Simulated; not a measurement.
A periodic model of amorphous Si$_{32}$O$_{32}$:

```xyz
64
Lattice="9.5523 0.2180 -0.7225 0.2180 10.7369 0.8847 -0.7225 0.8847 9.7751" Properties=species:S:1:pos:R:3 pbc="T T T"
Si     2.8040     6.3062     8.0750
Si     4.9075     6.9449     3.6412
Si     5.8049     1.4221     3.1445
Si     0.7430     4.4114     0.3570
Si     5.0556    10.1624     3.2138
Si     5.7770     6.6117     6.6405
Si     2.6623     2.8196     5.2772
Si     8.4948     3.8898     4.6456
Si     1.3307     9.3413     9.1218
Si     7.6582     2.0255     0.8340
Si     8.7999     5.8222     7.1976
Si     2.0914     2.9697     1.5511
Si     6.3552     0.8762     5.5017
Si     5.6243     9.4091     8.8465
Si     0.4613     7.5051     7.0812
Si     1.3445     4.1550     3.4637
Si     8.7281     0.8912     5.4263
Si     8.0193     4.8608    -0.1001
Si     2.2162    10.2375     6.2969
Si     4.1506     8.9343     5.0262
Si     6.1181     9.2407     6.4753
Si     2.5850     3.1755     7.5552
Si     5.2368     1.7007     8.2392
Si     5.2647     3.8922     4.1430
Si     1.1795     6.3923     1.4717
Si     0.1313     1.2524     8.2922
Si     4.1391     6.5714     0.4722
Si     2.3595     9.6518     2.9124
Si     8.5033     9.3415     5.4236
Si     0.3731     1.4398     1.2486
Si     7.8764     7.7790     0.7911
Si     6.9991     8.7061     2.8446
O      8.7594     4.5847     6.1167
O     -0.1876     4.3788     4.1768
O      6.8229     1.0435    -0.1821
O      6.8717     3.9720     4.4586
O      2.4833     1.1249     5.1687
O      8.7923     2.2581     8.6715
O      4.0044     2.7521     8.2579
O      2.2857     4.7488     7.9761
O      6.0835     1.8480     6.8443
O      5.0701     2.8984     2.8452
O      2.5316     7.3859     0.6242
O      7.1626     3.5691     0.4078
O      4.6507     5.3832     4.0600
O      6.5361     7.2709     3.5812
O      9.5557     7.7668     0.8272
O      1.6428     5.8134     2.9575
O      7.2541     1.6177     2.3693
O      0.1352     8.4523     8.4893
O      3.7432    10.3175     2.1616
O      7.4114     6.1648     0.6868
O      9.0666     2.3569     4.6641
O      4.3293     6.3319     7.3924
O      4.3795     8.4376     9.3648
O      2.3929     9.8444     7.9918
O      0.7850    10.5978     9.9658
O      1.4487     2.1797     8.1396
O      8.1928     9.3807     3.7900
O      7.0958     6.0272     7.9087
O      4.4804     6.8629     2.0435
O      4.9749    10.8826     9.1899
O      4.3092     3.1624     5.2448
O      1.1228    10.7374     2.8271
```

All values below come from PBE, scalar-relativistic without spin-orbit coupling (plane waves to 420 eV, PAW). The usual formal charges leave 64 electrons over, so the level spacing at the Fermi energy parts defect or band states and needn't be the band gap.

The cell was made by melting and quenching with the CHGNet potential and then relaxed with DFT. O atoms were pushed apart under 1.9 Å during the dynamics, to hinder bonds among them. The hot cell started wider than the set density and was brought back towards it in steps. It is the lowest in DFT energy of 2 quenches. It is a model cell: composition and starting density were chosen by hand, and all elements were melted together. No dispersion term was used. Its density started from a set value of 2.17 and ended at 2.37 g/cm³. The quench (nominally 730 K/ps over its main leg) was far faster than any real one, so the model tends to hold more defects than a real film. A cell of this size samples the disorder only roughly. Volume and shape were free in the relaxation. On a 2×2×2 Γ-centred mesh force components of up to 0.32 eV/Å stay, since the relaxation ran on the zone centre alone.

Bonds are counted up to Si-Si 2.60 Å, Si-O 2.06 Å, O-O 1.58 Å. Two cations that share two anions don't count as bonded, nor two that share one unless they lie closer than Si-Si 2.38 Å.

Give the coordination numbers, mean bond lengths and angles.


| Item | Result |
|---|---|
| Mean coordination of Si by anions | 2.06 (4 with 0, 5 with 1, 12 with 2, 7 with 3, 4 with 4); 48 close contacts or bonds to cations besides |
| Mean coordination of O | 2.06 (30 with 2, 2 with 3) |
| Mean Si-O bond | 1.674 Å (spread 0.062 Å, 66 counted) |
| Mean Si-Si bond | 2.399 Å (spread 0.069 Å, 24 counted) |
| Bond angle at Si | mean 108.0°, spread 11.8° |
| Bond angle at O | mean 136.4°, spread 18.6° |

Which atoms depart from the most common coordination of their element?

Si1 has 3 (O40 1.64 Å, O54 1.67 Å, Si27 2.53 Å); Si6 has 2 (O54 1.66 Å, O60 1.92 Å; Si21 at 2.66 Å just beyond); Si7 has 3 (O63 1.68 Å, O37 1.71 Å, Si22 2.31 Å; Si16 at 2.61 Å just beyond); Si12 has 3 (Si4 2.31 Å, Si30 2.32 Å, Si16 2.37 Å); Si15 has 3 (O50 1.73 Å, Si29 2.40 Å, Si11 2.41 Å); Si16 has 3 (O34 1.70 Å, O48 1.76 Å, Si12 2.37 Å; Si7 at 2.61 Å just beyond); Si19 has 2 (O37 1.71 Å, O56 1.75 Å; Si20 at 2.66 Å just beyond); Si20 has 3 (Si5 2.37 Å, Si21 2.46 Å, Si2 2.54 Å; Si19 at 2.66 Å just beyond); Si21 has 3 (Si13 2.42 Å, Si14 2.43 Å, Si20 2.46 Å; Si6 at 2.66 Å just beyond; Si29 at 2.61 Å just beyond); Si28 has 2 (O64 1.65 Å, O51 1.71 Å); Si29 has 3 (O59 1.66 Å, Si15 2.40 Å, Si17 2.49 Å; Si21 at 2.61 Å just beyond); O43 has 3 (Si9 1.73 Å, Si27 1.81 Å, Si25 1.88 Å); O60 has 3 (Si18 1.80 Å, Si11 1.86 Å, Si6 1.92 Å).

What Bader charges do the atoms carry, from a run on the zone centre alone?

Means (range): Si +1.64 e (-0.15 to +3.28), O -1.64 e (-1.68 to -1.61).
```csv
atom,charge (e)
Si1,+1.70
Si2,+2.36
Si3,+1.64
Si4,+0.39
Si5,+0.87
Si6,+1.44
Si7,+1.67
Si8,+3.28
Si9,+3.24
Si10,+2.29
Si11,+1.38
Si12,+0.35
Si13,+0.81
Si14,+1.64
Si15,+0.84
Si16,+1.42
Si17,+0.78
Si18,+2.03
Si19,+1.50
Si20,-0.00
Si21,-0.15
Si22,+2.36
Si23,+3.28
Si24,+3.27
Si25,+2.03
Si26,+2.43
Si27,+2.19
Si28,+1.69
Si29,+0.97
Si30,+1.57
Si31,+1.60
Si32,+1.65
O33,-1.65
O34,-1.64
O35,-1.65
O36,-1.66
O37,-1.62
O38,-1.63
O39,-1.64
O40,-1.66
O41,-1.64
O42,-1.64
O43,-1.68
O44,-1.64
O45,-1.66
O46,-1.64
O47,-1.64
O48,-1.61
O49,-1.64
O50,-1.65
O51,-1.63
O52,-1.64
O53,-1.64
O54,-1.64
O55,-1.63
O56,-1.64
O57,-1.64
O58,-1.65
O59,-1.63
O60,-1.66
O61,-1.64
O62,-1.64
O63,-1.64
O64,-1.63
```
